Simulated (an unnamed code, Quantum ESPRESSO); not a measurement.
An unnamed-code input for a self-consistent single point of HfGa3 (I4/mmm, 4 atoms in the cell) (DFT, PBEsol, plane waves, PAW files made with PBE):

Unnamed-code input:
```yaml
crystal:
  lattice:
    - [-1.863335, 1.863335, 4.349080]
    - [1.863335, -1.863335, 4.349080]
    - [1.863335, 1.863335, -4.349080]
  atoms:
    - { symbol: Hf, position: [0.000000, 0.000000, 0.000000] }
    - { symbol: Ga, position: [0.500000, 0.500000, 0.000000] }
    - { symbol: Ga, position: [0.750000, 0.250000, 0.500000] }
    - { symbol: Ga, position: [0.250000, 0.750000, 0.500000] }
kpoints:
  mp_grid:
    grid: [8, 8, 8]
hamiltonian:
  xc: pbesol
  pseudopotentials:
    paw: { folder: ./paw }
    kind: paw
scf:
  occupations:
    method: gaussian
    width: 0.0147 Ry
output:
  forces: true
  eigenvalues: true
  stress: true
```

Q: Give the Quantum ESPRESSO input for the same structure, mesh, smearing and functional.

A: This is the input that was run; spellings and numerical settings could be chosen otherwise.

```fortran
&CONTROL
   calculation = 'scf'
   prefix = 'HfGa3'
   outdir = './tmp/'
   pseudo_dir = './'
   verbosity = 'high'
   tprnfor = .true.
   tstress = .true.
/
&SYSTEM
   ibrav = 0
   nat = 4
   ntyp = 2
   ecutwfc = 80
   occupations = 'smearing'
   smearing = 'gaussian'
   degauss = 0.0147
/
&ELECTRONS
   conv_thr = 1.0d-9
/
ATOMIC_SPECIES
Hf   178.4900  Hf.upf
Ga    69.7230  Ga.upf
ATOMIC_POSITIONS {crystal}
Hf    0.00000000    0.00000000    0.00000000
Ga    0.50000000    0.50000000    0.00000000
Ga    0.75000000    0.25000000    0.50000000
Ga    0.25000000    0.75000000    0.50000000
K_POINTS {automatic}
8 8 8  0 0 0
CELL_PARAMETERS {bohr}
  -3.52119283     3.52119283     8.21857009
   3.52119283    -3.52119283     8.21857009
   3.52119283     3.52119283    -8.21857009
```

Basis settings and potentials, where a program has them, do not carry over. This input uses DFT, PBEsol, plane waves, PseudoDojo standard norm-conserving (PBESOL) pseudopotentials. The width in Ry is rounded to four decimals. Both were run: pressure 12.69 GPa in the unnamed code and 13.32 in Quantum ESPRESSO. The unnamed code's pressure is the one without its finite-basis correction.

On Quantum ESPRESSO: the starting cell comes from a database of computed structures (which also holds hypothetical and non-ambient phases and stackings), without a prior relaxation at this level. Its lattice was rescaled by a random factor within 2.5 % of one. For this run, on top of that: lattice scaled by 0.98. With a pressure of about 13 GPa the cell is away from its equilibrium volume at this level.

On the unnamed code: the starting cell comes from a database of computed structures (which also holds hypothetical and non-ambient phases and stackings), without a prior relaxation at this level. Its lattice was rescaled by a random factor within 2.5 % of one. For this run, on top of that: lattice scaled by 0.98. With a pressure of about 13 GPa the cell is away from its equilibrium volume at this level.
